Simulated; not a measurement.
## Response to strain in K

The parent structure is K in the bcc (W type) structure (space group Im-3m, No. 229; a = 5.2881 Å; relaxed with 0.1 eV smearing). Axes: x, y, z lie along the cube axes.

Strains are applied to the cell and any free atomic positions relax; under biaxial strain the out-of-plane vector relaxes too.

Calculations: PBE, PAW, 420 eV (without spin-orbit coupling).

Notes on the quantities. energy relative to the base: free energy F; in-plane stress: mean in-plane stress (compression positive), rounded to 0.1 GPa, which is too coarse to resolve the small stresses here; a step between 0.0 and −0.1 GPa is only rounding.

| case | energy relative to the base | in-plane stress | volume per atom |
|---|---|---|---|
| base | 0 meV/atom | – | 73.94 Å³ |
| biaxial strain −3.00 %, plane normal [001], relaxed out of plane | +0.4 meV/atom | 0.0 GPa | 73.72 Å³ |
| biaxial strain −2.00 %, plane normal [001], relaxed out of plane | +0.2 meV/atom | 0.0 GPa | 73.68 Å³ |
| biaxial strain −1.50 %, plane normal [001], relaxed out of plane | +0.1 meV/atom | 0.0 GPa | 73.71 Å³ |
| biaxial strain −1.00 %, plane normal [001], relaxed out of plane | +0.1 meV/atom | 0.0 GPa | 73.76 Å³ |
| biaxial strain −0.50 %, plane normal [001], relaxed out of plane | 0.0 meV/atom | 0.0 GPa | 73.83 Å³ |
| biaxial strain +1.00 %, plane normal [001], relaxed out of plane | +0.1 meV/atom | 0.0 GPa | 74.20 Å³ |
| biaxial strain +1.50 %, plane normal [001], relaxed out of plane | +0.2 meV/atom | 0.0 GPa | 74.40 Å³ |
| biaxial strain +2.00 %, plane normal [001], relaxed out of plane | +0.4 meV/atom | 0.0 GPa | 74.62 Å³ |
| biaxial strain +2.50 %, plane normal [001], relaxed out of plane | … | −0.1 GPa | … |

What belongs in the blanks?


- biaxial strain +2.50 %, plane normal [001], relaxed out of plane, energy relative to the base: +0.6 meV/atom
- biaxial strain +2.50 %, plane normal [001], relaxed out of plane, volume per atom: 74.85 Å³

Whether these cells are dynamically stable was not tested.
